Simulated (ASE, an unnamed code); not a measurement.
CoSi2 (fluorite type), cell Co32Si64, started from the crystal [in the CHGNet run: it stayed crystalline; mean temperature 1180 K (target 1200 K); density 4.72 g/cm³, volume +5 % from the start crystal's; mean pressure -0.5 GPa against a target of 0], 1200 K. 6 frames were taken from MD with the machine-learned potential CHGNet 0.3.0 run with ASE and computed both with PBE in the unnamed code and with the machine-learned potential CHGNet 0.3.0.

```
Item                                              Result
-----------------  -------------------------------------
plane-wave cutoff                                 420 eV
k-points                      one point, (1/4, 1/4, 1/4)
Fermi-Dirac width                               0.103 eV
spin               not polarised; no spin-orbit coupling
```

The cell was prepared with CHGNet: settle: 430 steps of 2.0 fs, 1200 K, Langevin with a Berendsen-type barostat every 10 steps; hold: 300 steps, 1200 K, NVT (Langevin) at the mean cell. The single k-point off the zone centre breaks the cell's symmetry and adds a spurious shear stress. A crystal that survives a few picoseconds in a small periodic cell needn't be the stable phase at this temperature. Local magnetic moments are left out. On the run's last frame a denser k-mesh moved the forces by 0.034 eV/Å rms, the static pressure by 0.00 GPa and the free energy by 3 meV/atom, which is about how far such values are converged.

Q: Estimate the errors of the potential against DFT for these frames.

A: 
| Property | Result |
|---|---|
| rms force component in DFT | 1.27 eV/Å |
| rms force difference, CHGNet less DFT | 0.482 eV/Å |
| relative force difference | 38 % |
| slope of CHGNet against DFT forces | 0.65 |
| rms difference of relative energies | 5.6 meV/atom |
| spread of DFT energies over the frames | 14.6 meV/atom |
| static pressure, CHGNet less DFT | -2.52 GPa |
| force difference by element | Co 0.450, Si 0.497 eV/Å |
Forces are off by 38 % of their rms size. The potential was trained on another code's PBE and PBE+U relaxation paths of database crystals (MPtrj), so settings may differ too. The k-mesh explains little of the force difference: a denser one moves the DFT forces of one frame by 0.034 eV/Å rms and its pressure by 0.00 GPa.
